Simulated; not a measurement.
A 55-atom cell of N interstitial in AlSc (Pm-3m), charge 0, off equilibrium (a step of a relaxation). Method: PBE, PAW (plane waves to 420 eV). 4×4×4 shifted k-points, no spin polarisation. The relaxation began from host sites. No random moves were made, so the site's symmetry is held. Other starts of this defect can end lower.

```
55
Lattice="10.138 0.000 0.000 0.000 10.138 0.000 0.000 0.000 10.138" Properties=species:S:1:pos:R:3 pbc="T T T"
Sc     1.643     1.644     1.690
Al     0.000    -0.031    -0.093
Sc     1.688     1.704     5.081
Al     0.000    -0.031     3.473
Sc     1.688     1.704     8.437
Al     0.000    -0.007     6.759
Sc     1.696     5.063     1.690
Al     0.000     3.389    -0.044
Sc     1.696     5.084     5.078
Al     0.000     3.389     3.423
Sc     1.696     5.084     8.440
Al     0.000     3.400     6.759
Sc     1.689     8.489     1.690
Al     0.000     6.765     0.016
Sc     1.696     8.457     5.060
Al     0.000     6.765     3.363
Sc     1.696     8.457     8.458
Al     0.000     6.764     6.759
Sc     5.069     1.702     1.690
Al     3.373    -0.002    -0.010
Sc     5.069     1.690     5.073
Al     3.373    -0.002     3.389
Sc     5.069     1.690     8.445
Al     3.388     0.001     6.759
Sc     5.069     5.072     1.690
Al     3.380     3.389    -0.002
Sc     5.069     5.077     5.075
Al     3.380     3.389     3.381
Sc     5.069     5.077     8.443
Al     3.383     3.381     6.759
Sc     5.069     8.440     1.690
Al     3.381     6.763     0.004
Sc     5.069     8.446     5.071
Al     3.381     6.763     3.376
Sc     5.069     8.446     8.447
Al     3.378     6.763     6.759
Sc     8.496     1.644     1.690
Al     6.765    -0.002    -0.010
Sc     8.450     1.704     5.081
Al     6.765    -0.002     3.389
Sc     8.450     1.704     8.437
Al     6.751     0.001     6.759
Sc     8.442     5.063     1.690
Al     6.759     3.389    -0.002
Sc     8.442     5.084     5.078
Al     6.759     3.389     3.381
Sc     8.442     5.084     8.440
Al     6.755     3.381     6.759
Sc     8.450     8.489     1.690
Al     6.757     6.763     0.004
Sc     8.442     8.457     5.060
Al     6.757     6.763     3.376
Sc     8.442     8.457     8.458
Al     6.760     6.763     6.759
N      0.000     0.369     1.690
```

### Question
Which atoms (counted from 1) feel the largest forces, and how much energy is released by the end of this relaxation?

### Answer

| atom | Fx | Fy | Fz | size (eV/Å) |
|---|---|---|---|---|
| N55 | 0.00 | -1.93 | 0.00 | 1.93 |
| Al2 | 0.00 | 0.18 | -1.03 | 1.05 |
| Al4 | 0.00 | 0.18 | 1.03 | 1.05 |
Relaxation lowers the energy by 0.68 eV.
